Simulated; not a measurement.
## Short convergence ladders for LiCl (Fm-3m, 2 atoms in the cell)

```
LiCl
1.0
    0.00000     2.57771     2.57771
    2.57771     0.00000     2.57771
    2.57771     2.57771     0.00000
Li Cl
1 1
Cartesian
  0.00000   0.00000   0.00000
  2.57771   2.57771   2.57771
```

Base method: PBEsol, default PAW files made with PBE (plane waves).

Base settings: basis.ecutwfc = 30.9 Ry; kpoints.mp_grid.grid = 8 8 8; hamiltonian.xc = pbesol; hamiltonian.pseudopotentials = {kind: paw} (the program's default PAW files); scf.occupations.method = fermi_dirac; scf.occupations.width = 0.0037 Ry.

The count of work is k-points × plane waves × bands × iterations; it is no time. 

**The force threshold of a relaxation**

On LiCl (I4mm, 2 atoms in the cell): one atom moved by 0.15 angstrom.

In this ladder: relax = atoms.

The mesh stays at the base's, so the ladder's end is converged at best in this setting alone.

Only quantities that move along the ladder and can be compared are tabulated.

```csv
relax.f_tol,free energy less the last step's (meV/atom),largest force left (eV/Å),relaxation steps
0.2 eV/Å,3.83,0.1127,2
0.1 eV/Å,2.53,0.0876,2
0.05 eV/Å,0.02,0.0061,3
0.03 eV/Å,0.02,0.0061,3
0.02 eV/Å,0.02,0.0061,4
0.01 eV/Å,0.02,0.0060,4
0.005 eV/Å,0.00,0.0005,4
0.002 eV/Å,0.00,0.0005,4
0.001 eV/Å,0.00,0.0005,4
```

Coarsest relax.f_tol that holds the free energy within 0.5 meV/atom of the last step, with all finer ones: 0.05 eV/Å; the step before is off by 2.5 meV/atom.

Coarsest relax.f_tol that holds the largest force left within 0.005 eV/Å of the last step, with all finer ones: 0.005 eV/Å; the step before is off by 0.0055 eV/Å.

**The size of a vacancy's supercell**

On LiCl (Fm-3m, 4 atoms in the cell), and larger cells.

Steps: 2 x 1 x 1 supercell, one Li atom taken out, nothing relaxed; 2 x 2 x 1 supercell, one Li atom taken out, nothing relaxed; and so on, with the mesh thinned roughly in proportion: from 8 points to 4 along a doubled axis and to 3 along a tripled one. The changes can thus hold some effect of the mesh beside that of size. Taking out a neutral Li atom leaves an odd number of electrons, and no starting moments were set, so a spin-polarised state may lie lower.

Only quantities that move along the ladder and can be compared are tabulated.

| atoms | energy of the cell with the vacancy less the whole one (holds the removed atom on the program's zero: only its change counts) (eV) | count of work / last |
|---|---|---|
| 4 | 207.891 | 0.046 |
| 8 | 207.856 | 0.18 |
| 16 | 207.844 | 0.17 |
| 24 | 207.867 | 0.83 |
| 36 | 207.889 | 1.5 |
| 54 | 207.906 | 1.0 |

Smallest size that holds the energy of the cell with the vacancy less the whole one (holds the removed atom on the program's zero: only its change counts) within 0.02 eV: not settled: the last two steps still differ by 0.017 eV, over half the tolerance, so the ladder does not show it.

On the base run: the starting cell has typed, rounded lattice constants, without a prior relaxation at this level. Its lattice was rescaled by up to half a per cent.

Left out of this page: 1 run of the series stopped by limits of time or memory.

Keys are those of the program.
